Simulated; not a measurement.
**Effect of electrons 2.0×10^22 cm⁻³ on MgO**

Start from MgO in the rock salt structure (space group Fm-3m, No. 225; a = 4.254 Å).

Modification: electron doping at 2.0×10^22 cm⁻³ (0.385 per cell), with a uniform compensating background at fixed cell and a 300 K Fermi–Dirac width.

Level of theory: PBE (plane waves to 420 eV, PAW, no SOC). k-mesh 31×31×31 (Γ-centred); smearing 0.0259 eV (Fermi–Dirac).

The gap between the host's bands shrinks by 0.41 eV (4.46 eV → 4.05 eV) and the gap character stays direct at Γ. The Fermi level relative to the doped band's edge (positive inside the band; to 0.05 eV) comes out as +3.45 eV.

Carriers are added with a uniform compensating background; total energy and stress of such cells depend on the potential's zero and are not compared. No symmetry-breaking start was tried, so stability is untested.

The program is a first-principles code.
